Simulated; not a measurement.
Band offset of LiBr/KF (001) on BaO by the potential line-up, from a (001) superlattice of 6 layers of LiBr and 6 of KF (both in the rock salt type), in-plane lattice that of BaO; the cell holds Li6Br6K6F6. Offsets are the edge of KF less that of LiBr.

Values marked by level come from PBE (plane waves to 420 eV, PAW); HSE06 (plane waves to 420 eV, PAW). Geometries and values that name no level are of the first. No spin–orbit coupling; PBE gaps are too small against experiment. Its k-point mesh 6×6×1, Fermi–Dirac width 0.01 eV. HSE06 ran on meshes of its own (4×4×1, 5×5×4); its edges and gaps are taken over the mesh and over extra points off it, mostly where PBE has its edges.

| quantity (eV) | LiBr | KF |
|---|---|---|
| valence edge over the bulk's mean potential (HSE06) | -0.203 | -3.243 |
| conduction edge over the same (HSE06) | 5.849 | 4.442 |

In the superlattice the mean electrostatic potential energy in KF lies +1.691 eV against that in LiBr (PBE).

### Question
Work out the offsets and the type of alignment.

### Answer
Valence: -3.243 − (-0.203) + (+1.691) = -1.349 eV. Conduction: 4.442 − (5.849) + (+1.691) = +0.284 eV. The junction is type I (straddling).
